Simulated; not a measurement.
A dielectric-response calculation of TlCl (Pm-3m, 2 atoms in the cell) with the program.

Method of the run: LDA (PW92), default PAW files made with PBE (plane waves).

```xyz
2
Lattice="3.8285 0.0000 0.0000 0.0000 3.8285 0.0000 0.0000 0.0000 3.8285" Properties=species:S:1:pos:R:3 pbc="T T T"
Tl     0.0000     0.0000     0.0000
Cl     1.9142     1.9142     1.9142
```

Reference input (self-consistent single point, DFT, LDA (PW92), plane waves, default PAW files made with PBE): basis.ecutwfc = 420 eV; kpoints.mp_grid.grid = 7 7 7; hamiltonian.xc = lda; hamiltonian.pseudopotentials = {kind: paw} (the program's default PAW files); scf.occupations.method = fermi_dirac; scf.occupations.width = 0.05 eV. This run's input differs from it in these lines:

Input:
```diff
@@ -11,3 +11,3 @@
 kpoints:
-  mp_grid: { grid: [7, 7, 7] }
+  mp_grid: { grid: [5, 5, 5], shift: [0.5, 0.5, 0.5] }
 hamiltonian:
@@ -16,7 +16,4 @@
 scf:
-  occupations: { method: fermi_dirac, width: 0.05 eV }
-output:
-  forces: true
-  eigenvalues: true
-  stress: true
+  occupations: { method: fixed }
+dielectric: {}
```

Log, with long lists cut:

```
SCF iter   1: F=—  HF=-12192.409237 eV  |F-HF|=—  |Δ(HF+E_count)|=         —  Δρ=7.00e-3  dr2=4.09e-2  ethr=1.77e-3  ⟨swp⟩=4.0  Hψ=1131  notcnv=0  defer=30
all-band conjugate gradients solve this SCF's bands
preconditioner: auto → none
SCF iter   2: F=—  HF=-12192.394986 eV  |F-HF|=—  |Δ(HF+E_count)|=   1.43e-2  Δρ=3.01e-3  dr2=4.07e-3  ethr=2.05e-4  ⟨swp⟩=2.3  Hψ=534  notcnv=0  defer=35
SCF iter   3: F=—  HF=-12192.393729 eV  |F-HF|=—  |Δ(HF+E_count)|=   1.26e-3  Δρ=1.16e-3  dr2=4.93e-4  ethr=2.04e-5  ⟨swp⟩=2.0  Hψ=470  notcnv=0  defer=34
SCF iter   4: F=—  HF=-12192.393581 eV  |F-HF|=—  |Δ(HF+E_count)|=   1.48e-4  Δρ=3.68e-4  dr2=4.44e-5  ethr=2.46e-6  ⟨swp⟩=1.0  Hψ=252  notcnv=0  defer=30
SCF iter   5: F=—  HF=-12192.393566 eV  |F-HF|=—  |Δ(HF+E_count)|=   1.58e-5  Δρ=4.55e-5  dr2=5.62e-7  ethr=2.22e-7  ⟨swp⟩=2.1  Hψ=431  notcnv=0  defer=1
SCF iter   6: F=—  HF=-12192.393568 eV  |F-HF|=—  |Δ(HF+E_count)|=   2.86e-6  Δρ=4.39e-6  dr2=6.71e-9  ethr=2.81e-9  ⟨swp⟩=1.0  Hψ=252  notcnv=0
SCF iter   7: F=-12192.393568 eV  HF=-12192.393568 eV  |F-HF|=2.55e-11  |Δ(HF+E_count)|=  8.51e-10  Δρ=4.80e-7  dr2=7.46e-11  ethr=1.00e-12  ⟨swp⟩=2.9  Hψ=1157  notcnv=0
SCF 1 converged in 7 iterations: F = -12192.393568 eV  dr2 = 7.46e-11
DFPT response loops at Γ: preconditioner auto → none (the input reference at scf.mixing.eps_inf says where Resta's filter doesn't serve); β = 0.50 …
── the response to a field inside a basis, on 6×6×6 k-points: an SCF that follows is theirs, and a resumed run solves both again ──
Crystal: 2 atoms, lattice volume = 56.115 Å³
Bands: 11, of which v1, the nominal top of the filled ones, is band 10 counted from 1 (9 counted from 0)
k-points: 10 of 216
Initial density: handed on by an earlier stage of this run
Initial wavefunctions: pseudopotential atomic-orbital guess (no wavefunctions were taken with the density)
Eigensolver: Dense (10 Hₖ)
   [... lines left out ...]
Free energy (F): -12192.393568 eV
Fermi energy:    4.613521 eV
   [... lines left out ...]
         0.00000    0.00000    2.05982
    site 1:
        -2.05982   -0.00000    0.00000
         0.00000   -2.05982    0.00000
         0.00000    0.00000   -2.05982
  Z* charge neutrality: 4.636e-3 e pre-enforcement
  solved inside a basis spanned on kpoints, on 6×6×6 k-points, its susceptibility summed on 10×10×10: ε∞ is read to err by 2.9e-2, Z* by 2.5e-2 e (field_mesh …
```

The ground state converged in 7 iterations. 

Summary of the result:
- Free energy E − TS (on the zero of these files) = -12192.3936 eV
- Top of the valence band (on the code's own zero) = 4.61 eV
- Gap on the k-point mesh = 2.64 eV
- ε∞, solved on 6×6×6 k-points with its susceptibility summed on 10×10×10, estimated error 0.03 (xx, yy, zz) = 5.62, 5.62, 5.62
- Born charges, estimated error 0.025 e (mean of the diagonal, e) = Tl 2.06, Cl -2.06

The starting cell has typed, rounded lattice constants, without a prior relaxation at this level. Its lattice was rescaled by up to half a per cent. Spin-orbit coupling is off. The shifted mesh holds neither Γ nor X, and the gap read on it is too wide: the reference input's 7×7×7 mesh, which holds Γ but not X either, gives 2.35 eV.
